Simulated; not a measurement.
Band offsets of BeS less BAs at a (110) junction, both in the zinc blende type on the lattice of BeS, plain interfaces, from a 7/7 superlattice relaxed at PBE. Every level ran on that geometry; hybrids on coarser meshes.

Values marked by level come from PBE (plane waves to 420 eV, PAW); r2SCAN (plane waves to 500 eV, PAW); HSE06 (plane waves to 420 eV, PAW). Geometries and values that name no level are of the first. No spin–orbit coupling; PBE gaps are too small against experiment. Its k-point mesh 7×5×1, Fermi–Dirac width 0.01 eV. HSE06 ran on meshes of its own (6×4×6, 5×4×1); its edges and gaps are taken over the mesh and over extra points off it, mostly where PBE has its edges.

```json
[
 {"level": "PBE", "valence offset (eV)": "-2.28", "conduction offset (eV)": "-0.24", "alignment": "type II"},
 {"level": "r2SCAN", "valence offset (eV)": "-2.47", "conduction offset (eV)": "-0.22", "alignment": "type II"},
 {"level": "HSE06 edges, PBE line-up", "valence offset (eV)": "___", "conduction offset (eV)": "___", "alignment": "___"},
 {"level": "HSE06", "valence offset (eV)": "___", "conduction offset (eV)": "___", "alignment": "–"}
]
```

Fill in the missing entries.


- HSE06 edges, PBE line-up, valence offset (eV): -2.55
- HSE06 edges, PBE line-up, conduction offset (eV): -0.19
- HSE06 edges, PBE line-up, alignment: type II
- HSE06, valence offset (eV): -2.56
- HSE06, conduction offset (eV): -0.20

Against the last row, PBE's valence offset differs by +0.28 eV and its conduction offset by -0.04 eV (PBE less that row).
